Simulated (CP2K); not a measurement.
Worked example: self-consistent single point of Li₂CuBiO₄ (P1, 8 atoms in the cell) in CP2K.

Method of the run: LDA (Pade form), GPW, DZVP-MOLOPT-SR-GTH basis, GTH-PADE potentials (GTH_POTENTIALS) run with CP2K.

```
Li2CuBiO4
1.0
    5.59373     0.00000     0.00000
    2.21003     5.13864     0.00000
   -3.90188    -2.56932     3.07633
Li Cu Bi O
2 1 1 4
Direct
  0.25018   0.75190   0.49959
  0.49385   0.49795   0.99214
  0.75121   0.24933   0.49937
  0.00293   0.00087   0.00100
  0.99990   0.50167   0.50281
  0.50137   0.99733   0.50158
  0.24462   0.24057   0.00643
  0.75595   0.76038   0.99708
```

Reference input (self-consistent single point, DFT PBEsol, GPW, DZVP-MOLOPT-SR-GTH basis, GTH-PBE potentials (GTH_POTENTIALS)): CUTOFF = 600 Ry; REL_CUTOFF = 60 Ry; SMEAR/METHOD = FERMI_DIRAC; ELECTRONIC_TEMPERATURE = 1160.45 K; KPOINTS/SCHEME = MONKHORST-PACK 4 4 5; GAMMA_CENTERED = T; XC_FUNCTIONAL = PBE:PBESOL; Li/BASIS_SET = DZVP-MOLOPT-SR-GTH-q3; Li/POTENTIAL = GTH-PBE-q3; Cu/BASIS_SET = DZVP-MOLOPT-SR-GTH-q11; Cu/POTENTIAL = GTH-PBE-q11; Bi/BASIS_SET = DZVP-MOLOPT-SR-GTH-q5. This run's input differs from it in these lines:

```diff
@@ -44,6 +44,3 @@
     &XC
-      &XC_FUNCTIONAL
-        &PBE
-          PARAMETRIZATION PBESOL
-        &END PBE
+      &XC_FUNCTIONAL PADE
       &END XC_FUNCTIONAL
@@ -85,3 +82,3 @@
       BASIS_SET DZVP-MOLOPT-SR-GTH-q3
-      POTENTIAL GTH-PBE-q3
+      POTENTIAL GTH-PADE-q3
     &END KIND
@@ -89,3 +86,3 @@
       BASIS_SET DZVP-MOLOPT-SR-GTH-q11
-      POTENTIAL GTH-PBE-q11
+      POTENTIAL GTH-PADE-q11
     &END KIND
@@ -93,3 +90,3 @@
       BASIS_SET DZVP-MOLOPT-SR-GTH-q5
-      POTENTIAL GTH-PBE-q5
+      POTENTIAL GTH-PADE-q5
     &END KIND
@@ -97,3 +94,3 @@
       BASIS_SET DZVP-MOLOPT-SR-GTH-q6
-      POTENTIAL GTH-PBE-q6
+      POTENTIAL GTH-PADE-q6
     &END KIND
```

The program printed (abridged):

```
 SCF WAVEFUNCTION OPTIMIZATION

  Step     Update method      Time    Convergence         Total energy    Change
     1 NoMix/Diag. 0.20E+00      -     0.82439765      -132.8398404645 -1.33E+02
     2 Broy./Diag. 0.20E+00      -     0.87611768      -128.8967406514  3.94E+00
     3 Broy./Diag. 0.20E+00      -     0.14531840      -130.8679501743 -1.97E+00
     4 Broy./Diag. 0.20E+00      -     0.20451706      -132.1963532618 -1.33E+00
     5 Broy./Diag. 0.20E+00      -     0.06868120      -133.1056693068 -9.09E-01
     6 Broy./Diag. 0.20E+00      -     0.04876851      -132.6485576876  4.57E-01
   [... 13 lines left out ...]
    20 Broy./Diag. 0.20E+00      -     0.00000124      -132.5734363778  1.04E-05
    21 Broy./Diag. 0.20E+00      -     0.00000037      -132.5734418002 -5.42E-06
    22 Broy./Diag. 0.20E+00      -     0.00000011      -132.5734442405 -2.44E-06
    23 Broy./Diag. 0.20E+00      -     0.00000009      -132.5734442314  9.12E-09
  *** SCF run converged in    23 steps ***

  Overlap energy of the core charge distribution:               0.00000001102614
  Self energy of the core charge distribution:               -252.80161893626220
  Core Hamiltonian energy:                                     71.16035779249367
  Hartree energy:                                              75.29405716581108
  Exchange-correlation energy:                                -26.22244518366407
  Electronic entropic energy:                                  -0.00379508063919
  Fermi energy:                                                 0.15896425779203

  Total energy:                                              -132.57344423141188
  Total energy (extrapolated to T->0):                       -132.57154669109229

   [... lines left out ...]

 STRESS| Analytical stress tensor [bar]
 STRESS|                        x                   y                   z
 STRESS|      x       -7.31247625003E+04  -3.21150081141E+03  -2.33955236724E+02
 STRESS|      y       -3.21150081141E+03  -6.89883576649E+04  -1.34977380766E+03
 STRESS|      z       -2.33955236724E+02  -1.34977380766E+03  -6.66324085141E+04
 STRESS| 1/3 Trace                                            -6.95818428931E+04
```

The run converged in 23 iterations. Against the reference run the pressure goes from 0.10 to -6.96 GPa and the largest force goes from 0.389 to 0.322 eV/Å.

The starting cell comes from a database of computed structures (which also holds hypothetical and non-ambient phases and stackings), without a prior relaxation at this level. Its atoms were displaced at random from the sites of space group no. 119. Spin polarisation is off, so a magnetic state, if there is one, cannot be reached. Values carry the incompleteness of an atom-centred basis. With a pressure of about -7 GPa the cell is away from its equilibrium volume at this level. The run gives no clean gap (levels at the Fermi energy touch, overlap or are partly filled at this smearing), which alone does not show that the compound is a metal.

Cost on one core of a shared machine: roughly 2 min.
